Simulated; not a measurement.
Base system: Ru in the hcp (Mg type) structure (space group P6_3/mmc, No. 194; relaxed with 0.1 eV smearing).

```xyz
2
Lattice="2.7218 0.0000 0.0000 -1.3609 2.3571 0.0000 0.0000 0.0000 4.2939" Properties=species:S:1:pos:R:3 pbc="T T T"
Ru     0.0000     1.5714     3.2204
Ru     1.3609     0.7857     1.0735
```

Cartesian axes are those of the cell as printed.

Level of theory: PBE/PAW, no SOC, earlier PAW set.

For the base:

```
Item       Result
--------  -------
Pressure  0.0 GPa
```

The change: uniaxial strain ε_xx = −1.29 %, all other strain components held at zero, atoms relaxed at fixed cell.

What does the calculation give for the pressure and energy relative to the base after the change?

The pressure (mean of the normal stresses, compression positive) goes from zero to 4.1 GPa; the energy grows by 4.2 meV/atom.

Whether these cells are dynamically stable was not tested. All final runs are without spin polarisation.
